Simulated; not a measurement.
Starting geometry of a relaxation of a model of amorphous carbon (C₁₉₂), as a relaxation without the moments of this run left it. It is a model cell: composition and starting density were chosen by hand, and all elements were melted together.

```yaml
crystal:
  lattice:
    - [11.75963, -0.00269, 0.07294]
    - [-0.00269, 11.90490, 0.11571]
    - [0.07294, 0.11571, 11.80561]
  atoms:
    - { symbol: C, position: [0.97401, 0.68129, 0.61764] }
    - { symbol: C, position: [0.10822, 0.31579, 0.23859] }
    - { symbol: C, position: [0.17906, 0.61532, 0.90266] }
    - { symbol: C, position: [0.37171, 0.18277, 0.54428] }
    - { symbol: C, position: [0.74202, 0.31850, 0.69262] }
    - { symbol: C, position: [0.43917, 0.88730, 0.43902] }
    - { symbol: C, position: [0.11332, 0.19731, 0.84515] }
    - { symbol: C, position: [0.54408, 0.54682, 0.20361] }
    - { symbol: C, position: [0.57584, 0.48567, 0.00954] }
    - { symbol: C, position: [0.30831, 0.15032, 0.81249] }
    - { symbol: C, position: [0.84647, 0.99085, 0.70069] }
    - { symbol: C, position: [0.69887, 0.84578, 0.15624] }
    - { symbol: C, position: [0.50442, 0.12150, 0.39346] }
    - { symbol: C, position: [0.43161, 0.37408, 0.76050] }
    - { symbol: C, position: [0.95643, 0.12133, 0.23739] }
    - { symbol: C, position: [0.26837, 0.34264, 0.64022] }
    - { symbol: C, position: [0.08805, 0.18263, 0.08051] }
    - { symbol: C, position: [0.22097, 0.60492, 0.17800] }
    - { symbol: C, position: [0.15979, 0.79092, 0.26424] }
    - { symbol: C, position: [0.52681, 0.85020, 0.26468] }
    - { symbol: C, position: [0.35927, 0.44815, 0.91839] }
    - { symbol: C, position: [0.25631, 0.78683, 0.08067] }
    - { symbol: C, position: [0.39985, 0.22812, 0.10318] }
    - { symbol: C, position: [0.76335, 0.70055, 0.32581] }
    - { symbol: C, position: [0.81936, 0.52895, 0.41013] }
    - { symbol: C, position: [0.59458, 0.99607, 0.64655] }
    - { symbol: C, position: [0.37339, 0.65336, 0.62629] }
    - { symbol: C, position: [0.16147, 0.50047, 0.90233] }
    - { symbol: C, position: [0.42073, 0.17296, 0.99078] }
    - { symbol: C, position: [0.50138, 0.92923, 0.34429] }
    - { symbol: C, position: [0.03859, 0.66399, 0.71595] }
    - { symbol: C, position: [0.41166, 0.12380, 0.75453] }
    - { symbol: C, position: [0.32052, 0.88481, 0.79686] }
    - { symbol: C, position: [0.10322, 0.69155, 0.97173] }
    - { symbol: C, position: [0.63420, 0.31990, 0.74710] }
    - { symbol: C, position: [0.36439, 0.40725, 0.44380] }
    - { symbol: C, position: [0.88840, 0.43721, 0.44034] }
    - { symbol: C, position: [0.00006, 0.90847, 0.15257] }
    - { symbol: C, position: [0.40970, 0.94738, 0.53920] }
    - { symbol: C, position: [0.13464, 0.20432, 0.97014] }
    - { symbol: C, position: [0.75253, 0.00982, 0.34625] }
    - { symbol: C, position: [0.36122, 0.31715, 0.54888] }
    - { symbol: C, position: [0.19433, 0.05782, 0.43139] }
    - { symbol: C, position: [0.69246, 0.18161, 0.23599] }
    - { symbol: C, position: [0.87277, 0.55380, 0.19504] }
    - { symbol: C, position: [0.75829, 0.89905, 0.04199] }
    - { symbol: C, position: [0.05457, 0.31882, 0.67894] }
    - { symbol: C, position: [0.01788, 0.92698, 0.27409] }
    - { symbol: C, position: [0.36902, 0.60436, 0.04062] }
    - { symbol: C, position: [0.74559, 0.58527, 0.49027] }
    - { symbol: C, position: [0.85595, 0.99266, 0.01678] }
    - { symbol: C, position: [0.06673, 0.60861, 0.32142] }
    - { symbol: C, position: [0.13546, 0.43128, 0.24269] }
    - { symbol: C, position: [0.29133, 0.93685, 0.58196] }
    - { symbol: C, position: [0.47795, 0.24260, 0.18765] }
    - { symbol: C, position: [0.73060, 0.63514, 0.81159] }
    - { symbol: C, position: [0.56841, 0.66501, 0.18807] }
    - { symbol: C, position: [0.55444, 0.71363, 0.57974] }
    - { symbol: C, position: [0.75889, 0.60185, 0.61316] }
    - { symbol: C, position: [0.28242, 0.90582, 0.91214] }
    - { symbol: C, position: [0.24241, 0.25174, 0.98187] }
    - { symbol: C, position: [0.58424, 0.89672, 0.16922] }
    - { symbol: C, position: [0.46336, 0.50841, 0.29280] }
    - { symbol: C, position: [0.01679, 0.03978, 0.52499] }
    - { symbol: C, position: [0.75495, 0.36737, 0.20808] }
    - { symbol: C, position: [0.79536, 0.25738, 0.24851] }
    - { symbol: C, position: [0.00834, 0.37526, 0.86917] }
    - { symbol: C, position: [0.80325, 0.99624, 0.59112] }
    - { symbol: C, position: [0.20098, 0.96243, 0.50813] }
    - { symbol: C, position: [0.31263, 0.94259, 0.19102] }
    - { symbol: C, position: [0.56426, 0.29781, 0.49035] }
    - { symbol: C, position: [0.56334, 0.00794, 0.00102] }
    - { symbol: C, position: [0.79590, 0.97329, 0.81000] }
    - { symbol: C, position: [0.43672, 0.69710, 0.35762] }
    - { symbol: C, position: [0.30890, 0.38481, 0.74292] }
    - { symbol: C, position: [0.26433, 0.93369, 0.70381] }
    - { symbol: C, position: [0.50508, 0.08339, 0.81913] }
    - { symbol: C, position: [0.50712, 0.73510, 0.26710] }
    - { symbol: C, position: [0.35695, 0.67345, 0.75510] }
    - { symbol: C, position: [0.60557, 0.24461, 0.18186] }
    - { symbol: C, position: [0.32862, 0.19995, 0.92001] }
    - { symbol: C, position: [0.55360, 0.04086, 0.33266] }
    - { symbol: C, position: [0.73384, 0.29748, 0.94362] }
    - { symbol: C, position: [0.05401, 0.49314, 0.29824] }
    - { symbol: C, position: [0.11863, 0.31514, 0.49298] }
    - { symbol: C, position: [0.95951, 0.67032, 0.81566] }
    - { symbol: C, position: [0.80795, 0.79236, 0.99955] }
    - { symbol: C, position: [0.87162, 0.37468, 0.54617] }
    - { symbol: C, position: [0.98890, 0.70387, 0.92195] }
    - { symbol: C, position: [0.39338, 0.93156, 0.10023] }
    - { symbol: C, position: [0.41419, 0.58304, 0.37317] }
    - { symbol: C, position: [0.08281, 0.42697, 0.46703] }
    - { symbol: C, position: [0.74724, 0.81559, 0.28146] }
    - { symbol: C, position: [0.80609, 0.10496, 0.01366] }
    - { symbol: C, position: [0.28822, 0.42175, 0.10759] }
    - { symbol: C, position: [0.64188, 0.33365, 0.86854] }
    - { symbol: C, position: [0.64513, 0.35861, 0.16607] }
    - { symbol: C, position: [0.75582, 0.34100, 0.57162] }
    - { symbol: C, position: [0.05210, 0.45614, 0.94237] }
    - { symbol: C, position: [0.85929, 0.65066, 0.65442] }
    - { symbol: C, position: [0.01786, 0.80593, 0.08218] }
    - { symbol: C, position: [0.06860, 0.29384, 0.79966] }
    - { symbol: C, position: [0.23517, 0.64360, 0.78768] }
    - { symbol: C, position: [0.35008, 0.85060, 0.00648] }
    - { symbol: C, position: [0.71421, 0.70788, 0.01041] }
    - { symbol: C, position: [0.51559, 0.96033, 0.10081] }
    - { symbol: C, position: [0.27295, 0.29120, 0.09695] }
    - { symbol: C, position: [0.52269, 0.24079, 0.38904] }
    - { symbol: C, position: [0.95578, 0.02923, 0.30889] }
    - { symbol: C, position: [0.42500, 0.39980, 0.33446] }
    - { symbol: C, position: [0.97296, 0.49987, 0.02744] }
    - { symbol: C, position: [0.32144, 0.02533, 0.27183] }
    - { symbol: C, position: [0.00908, 0.29523, 0.32368] }
    - { symbol: C, position: [0.56441, 0.40478, 0.91859] }
    - { symbol: C, position: [0.05372, 0.82925, 0.46890] }
    - { symbol: C, position: [0.88145, 0.97040, 0.89349] }
    - { symbol: C, position: [0.13750, 0.80919, 0.01342] }
    - { symbol: C, position: [0.98656, 0.97308, 0.83502] }
    - { symbol: C, position: [0.28832, 0.66541, 0.10202] }
    - { symbol: C, position: [0.12485, 0.67383, 0.22841] }
    - { symbol: C, position: [0.23722, 0.84361, 0.19258] }
    - { symbol: C, position: [0.45160, 0.60155, 0.70911] }
    - { symbol: C, position: [0.68315, 0.98022, 0.84256] }
    - { symbol: C, position: [0.15530, 0.31376, 0.61106] }
    - { symbol: C, position: [0.10219, 0.95749, 0.84745] }
    - { symbol: C, position: [0.55730, 0.60009, 0.95547] }
    - { symbol: C, position: [0.67690, 0.60624, 0.70431] }
    - { symbol: C, position: [0.08957, 0.11270, 0.44637] }
    - { symbol: C, position: [0.22284, 0.48607, 0.18262] }
    - { symbol: C, position: [0.66097, 0.95651, 0.95860] }
    - { symbol: C, position: [0.04736, 0.67878, 0.11231] }
    - { symbol: C, position: [0.35108, 0.52450, 0.46259] }
    - { symbol: C, position: [0.18434, 0.58048, 0.58986] }
    - { symbol: C, position: [0.35214, 0.48635, 0.03245] }
    - { symbol: C, position: [0.68206, 0.87150, 0.48370] }
    - { symbol: C, position: [0.05918, 0.99483, 0.64765] }
    - { symbol: C, position: [0.56294, 0.63314, 0.67284] }
    - { symbol: C, position: [0.29630, 0.58082, 0.55909] }
    - { symbol: C, position: [0.45793, 0.65801, 0.97129] }
    - { symbol: C, position: [0.09779, 0.53313, 0.50917] }
    - { symbol: C, position: [0.82834, 0.45267, 0.15643] }
    - { symbol: C, position: [0.58983, 0.46373, 0.12285] }
    - { symbol: C, position: [0.75855, 0.19142, 0.98032] }
    - { symbol: C, position: [0.41393, 0.77411, 0.44442] }
    - { symbol: C, position: [0.67274, 0.64545, 0.91708] }
    - { symbol: C, position: [0.42078, 0.76882, 0.92937] }
    - { symbol: C, position: [0.52306, 0.33938, 0.69156] }
    - { symbol: C, position: [0.92474, 0.77430, 0.99339] }
    - { symbol: C, position: [0.67257, 0.07462, 0.29264] }
    - { symbol: C, position: [0.65593, 0.72542, 0.11450] }
    - { symbol: C, position: [0.88914, 0.02384, 0.50574] }
    - { symbol: C, position: [0.99339, 0.41468, 0.37473] }
    - { symbol: C, position: [0.38874, 0.12819, 0.43394] }
    - { symbol: C, position: [0.93825, 0.34067, 0.64665] }
    - { symbol: C, position: [0.72939, 0.89125, 0.37066] }
    - { symbol: C, position: [0.85343, 0.33135, 0.74018] }
    - { symbol: C, position: [0.07320, 0.23403, 0.42571] }
    - { symbol: C, position: [0.26250, 0.43695, 0.84874] }
    - { symbol: C, position: [0.45775, 0.41158, 0.86745] }
    - { symbol: C, position: [0.41658, 0.11668, 0.63505] }
    - { symbol: C, position: [0.96301, 0.99922, 0.08804] }
    - { symbol: C, position: [0.15533, 0.63523, 0.69994] }
    - { symbol: C, position: [0.05421, 0.62694, 0.43752] }
    - { symbol: C, position: [0.19598, 0.12545, 0.78069] }
    - { symbol: C, position: [0.07952, 0.85126, 0.34178] }
    - { symbol: C, position: [0.87369, 0.42992, 0.04541] }
    - { symbol: C, position: [0.96232, 0.98802, 0.71899] }
    - { symbol: C, position: [0.86531, 0.03064, 0.39333] }
    - { symbol: C, position: [0.88976, 0.36622, 0.84953] }
    - { symbol: C, position: [0.96593, 0.58419, 0.11198] }
    - { symbol: C, position: [0.59795, 0.02424, 0.76626] }
    - { symbol: C, position: [0.38721, 0.78090, 0.81719] }
    - { symbol: C, position: [0.16213, 0.00666, 0.73713] }
    - { symbol: C, position: [0.15854, 0.25222, 0.15654] }
    - { symbol: C, position: [0.82715, 0.37548, 0.95365] }
    - { symbol: C, position: [0.02550, 0.72227, 0.50547] }
    - { symbol: C, position: [0.67658, 0.31713, 0.49276] }
    - { symbol: C, position: [0.00168, 0.11137, 0.12530] }
    - { symbol: C, position: [0.90880, 0.22999, 0.27487] }
    - { symbol: C, position: [0.64479, 0.76115, 0.50365] }
    - { symbol: C, position: [0.50013, 0.09255, 0.94109] }
    - { symbol: C, position: [0.48900, 0.32553, 0.57950] }
    - { symbol: C, position: [0.29889, 0.08516, 0.36586] }
    - { symbol: C, position: [0.16604, 0.90479, 0.93153] }
    - { symbol: C, position: [0.48183, 0.01691, 0.60014] }
    - { symbol: C, position: [0.68759, 0.95765, 0.57229] }
    - { symbol: C, position: [0.08115, 0.93119, 0.53860] }
    - { symbol: C, position: [0.70593, 0.68267, 0.43649] }
    - { symbol: C, position: [0.84780, 0.66074, 0.77525] }
    - { symbol: C, position: [0.46580, 0.29443, 0.30004] }
    - { symbol: C, position: [0.43921, 0.72897, 0.55652] }
    - { symbol: C, position: [0.82618, 0.60028, 0.30301] }
```

Computed with PBE-D3(BJ), scalar-relativistic without spin-orbit coupling (plane waves to 420 eV, PAW). Sampling: one k-point at (1/4, 1/4, 1/4); Fermi-Dirac width 0.01 eV; collinear spin, started from moments on atoms (at the end a net moment of 2.0 μB, with unpaired spins of both signs, a broken-symmetry state; no other order was tried). One k-point is coarse where levels lie close to the Fermi energy, as here: forces can move by some tenths of an eV/Å on a denser mesh. The cell may change its volume and shape.

Neighbours within C-C 1.80 Å count as bonded.

Problem. What does the relaxation do?

Solution. The energy falls by 0 meV/atom in 6 steps, and the largest force component goes from 0.52 to 0.021 eV/Å. The run converged. The volume changes by +0.0 %, to 1653.3 Å³ (the energy change holds a step of up to some meV/atom where a fresh plane-wave basis is taken at the new cell). Stress components of up to 0.0 GPa stay. Mean coordination at one set of cut-offs (metal atoms count anions alone where O, N, F or Cl are present): C 3.08 to 3.08.

Problem. Which 6 atoms move most, and how (Å, apart from the cell's own change and a common shift)?

Solution. 
| atom | dx | dy | dz |
|---|---|---|---|
| C112 | -0.02 | 0.03 | -0.02 |
| C5 | 0.01 | 0.03 | 0.01 |
| C13 | -0.02 | 0.00 | -0.02 |
| C182 | 0.02 | -0.02 | 0.00 |
| C153 | -0.02 | 0.01 | -0.02 |
| C98 | 0.01 | 0.01 | 0.02 |
